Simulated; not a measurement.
Take Mg$_{2}$Ge in the anti-fluorite structure (space group Fm-3m, No. 225) as the base.

```xyz
3
Lattice="0.0000 3.2106 3.2106 3.2106 0.0000 3.2106 3.2106 3.2106 0.0000" Properties=species:S:1:pos:R:3 pbc="T T T"
Mg     1.6053     1.6053     1.6053
Mg     4.8159     4.8159     4.8159
Ge     0.0000     0.0000     0.0000
```

Cartesian axes are those of the cell as printed.

Calculations: PBE/PAW, without spin-orbit coupling.

The change: the cell is compressed by 1.50 % along z with no lateral relaxation; the atoms relax in the strained cell.

**Question.** What does the calculation give for the stress after the change?

**Answer.** The stress (xx, yy, zz, yz, xz, xy; compression positive) amounts to (0.34, 0.34, 1.66, 0.00, 0.00, 0.00) GPa.

**Question.** What does the calculation give for the energy relative to the base after the change?

**Answer.** The energy increases by 1.7 meV/atom.

Whether these cells are dynamically stable was not tested.
